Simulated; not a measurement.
# Mn3N2, response to strain

The reference is Mn$_{3}$N$_{2}$ (space group I4/mmm, No. 139; a = 2.794 Å, c = 11.850 Å; ferromagnetic; a cell from a computed database, its experimental status unchecked). Axes: x, y, z lie along a, b, c of the conventional cell.

Strains are applied to the cell and any free atomic positions relax; under stress the whole cell relaxes.

Computed with Kohn–Sham DFT with the PBEsol functional, run with PAW and 420 eV plane waves, spin-orbit coupling left out.

Notes on the quantities. energy relative to the base: free energy F.

| case | energy relative to the base | largest site moment | shortest interatomic distance |
|---|---|---|---|
| base | 0 meV/atom | 2.30 μB | 1.857 Å |
| isotropic strain +1.62 % | [?] | [?] | 1.886 Å |
| uniaxial strain ε_xx = +2.11 % | +4.8 meV/atom | 2.32 μB | 1.861 Å |
| uniaxial stress, 1 GPa tension along x | +0.1 meV/atom | 2.30 μB | 1.856 Å |

Task: What belongs in the blanks?

Result: 
- isotropic strain +1.62 %, energy relative to the base: +16 meV/atom
- isotropic strain +1.62 %, largest site moment: 2.39 μB

Other magnetic orders, which the real material may have, were not ruled out. Without a gap, meshes like the base's 16×16×16 leave anisotropic stresses uncertain by several tenths of a GPa, and small strain energies with them. Beyond what the load breaks, stability against distortions was not tested.
